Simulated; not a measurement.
The reference is CdTe in the zinc blende structure (space group F-43m, No. 216; a = 6.489 Å).

Modification: a hydrostatic pressure of 0.3 GPa.

Levels (PAW): PBEsol (420 eV, spin-orbit coupling left out); r2SCAN (500 eV, without spin-orbit coupling); HSE06 (420 eV, scalar-relativistic without spin-orbit coupling).

At the geometry relaxed with PBEsol, these levels gave the following band gaps, in shuffled order: (a) 1.29 eV, (b) 1.65 eV, (c) 0.67 eV.

Match each gap to its level.

(a) r2SCAN; (b) HSE06; (c) PBEsol.

Single points use the geometry relaxed with PBEsol. With Te present, leaving out spin-orbit coupling can change the band edges. Load acts through the strain it causes; cell and atoms are relaxed under it. No phonon test of stability was made.
